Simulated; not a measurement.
```xyz
28
Lattice="4.2375 0.0000 0.0000 0.0000 5.9900 0.0000 0.0000 0.0000 28.3429" Properties=species:S:1:pos:R:3 pbc="T T T"
Mg     0.0000     0.0085    -0.0254
S      2.1187     1.3801     0.0309
Mg     2.1187     3.0051     1.9164
S      0.0000     4.4158     1.9078
Mg     0.0000     0.0004     3.8504
S      2.1187     1.4252     3.8545
Mg     2.1187     2.9943     5.7950
S      0.0000     4.4216     5.7950
Mg     0.0000     0.0004     7.7396
S      2.1187     1.4252     7.7354
Mg     2.1187     3.0051     9.6736
S      0.0000     4.4158     9.6821
Mg     0.0000     0.0085    11.6154
S      2.1187     1.3801    11.5590
Hg     2.1187     3.0104    13.5923
S      0.0000     4.5304    13.6069
Hg     0.0000     0.0393    15.7268
S      2.1187     1.5401    15.7351
Hg     2.1187     3.0445    17.8479
S      0.0000     4.5408    17.8491
Hg     0.0000     0.0507    19.9664
S      2.1187     1.5469    19.9664
Hg     2.1187     3.0445    22.0849
S      0.0000     4.5408    22.0837
Hg     0.0000     0.0393    24.2060
S      2.1187     1.5401    24.1978
Hg     2.1187     3.0104    26.3405
S      0.0000     4.5304    26.3259
```

Computed with PBE (plane waves to 420 eV, PAW). No spin–orbit coupling; with elements this heavy it can move edges by tenths of an eV. Its k-point mesh 7×5×1, Fermi–Dirac width 0.01 eV.

Question: This cell holds two materials in layers. Name them, and give its gap.

Answer: A (110) superlattice of 7 layers of MgS and 7 of HgS (both in the zinc blende type), in-plane lattice that of HgS; the cell holds Mg7S14Hg7 (MgS and HgS held in this type, which need not be the stable form).
- strain of bulk MgS held on this lattice, in plane and along the normal: +5.17 and +5.12 %, then -3.62 %
- PBE gap of the superlattice over the mesh and listed points off it: 0.21 eV
